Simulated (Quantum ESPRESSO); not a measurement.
## Parameter sweep on MgCd₂ (P-6m2, 6 atoms in the cell)

```yaml
crystal:
  lattice:
    - [3.11546, 0.00000, 0.00000]
    - [-1.55773, 2.69807, 0.00000]
    - [0.00000, 0.00000, 15.93205]
  atoms:
    - { symbol: Mg, position: [0.00000, 0.00000, 0.16625] }
    - { symbol: Mg, position: [0.00000, 0.00000, 0.83375] }
    - { symbol: Cd, position: [0.00000, 0.00000, 0.50000] }
    - { symbol: Cd, position: [0.66667, 0.33333, 0.33083] }
    - { symbol: Cd, position: [0.66667, 0.33333, 0.66917] }
    - { symbol: Cd, position: [0.66667, 0.33333, 0.00000] }
```

Base run A: PBEsol, GBRV 1.5 ultrasoft (PBESOL) pseudopotentials in Quantum ESPRESSO, self-consistent single point.

Its settings: ecutwfc = 40 Ry; ecutrho = 200 Ry; occupations = smearing; smearing = cold; degauss = 0.0073499 Ry; potentials = {Mg: mg_pbesol_v1.4.uspp.F.UPF, Cd: cd_pbesol_v1.uspp.F.UPF}; K_POINTS = automatic 10 10 2 0 0 0; conv_thr = 1e-10 Ry; mixing_beta = 0.7.

The starting cell comes from a database of computed structures (which also holds hypothetical and non-ambient phases and stackings), without a prior relaxation at this level. Its lattice was rescaled by a random factor within 2.5 % of one.

ΔF is the free energy per atom less that of run A. 

Runs:
- B: lattice scaled by 0.97
- C: lattice scaled by 0.97; ecutwfc: 40 Ry → 24 Ry; ecutrho: 200 Ry → 120 Ry
- D: lattice scaled by 0.985
- E: lattice scaled by 0.985; ecutwfc: 40 Ry → 24 Ry; ecutrho: 200 Ry → 120 Ry
- F: lattice scaled by 1.015
- G: lattice scaled by 1.015; ecutwfc: 40 Ry → 24 Ry; ecutrho: 200 Ry → 120 Ry
- H: lattice scaled by 1.03
- I: lattice scaled by 1.03; ecutwfc: 40 Ry → 24 Ry; ecutrho: 200 Ry → 120 Ry
- J: ecutwfc: 40 Ry → 24 Ry; ecutrho: 200 Ry → 120 Ry

```
run  ΔF (meV/atom)  pressure (GPa)  largest force (eV/Å)
---  -------------  --------------  --------------------
A             0.00           -2.79                 0.054
B             -5.6            1.65                 0.092
C            649.9          -32.66                 0.094
D             -9.6           -0.87                 0.074
E            646.6          -33.68                 0.075
F             20.6           -4.23                 0.035
G            676.2          -34.19                 0.032
H             50.1           -5.30                 0.022
I            707.0          -34.01                 0.022
J            653.6          -34.03                 0.053
```

Run E against A: The free energy goes up by 647 meV/atom, the pressure goes from -2.79 to -33.68 GPa and the largest force goes from 0.054 to 0.075 eV/Å.

Run C against A: The free energy goes up by 650 meV/atom, the pressure goes from -2.79 to -32.66 GPa and the largest force goes from 0.054 to 0.094 eV/Å.

In both comparisons the jumps in energy and pressure come almost wholly from the lower cutoff, not from the compression. At 24 Ry the basis is far from converged, and the large negative pressures are mostly Pulay stress: the energies at this cutoff still have their minimum near the same volume as at 40 Ry.
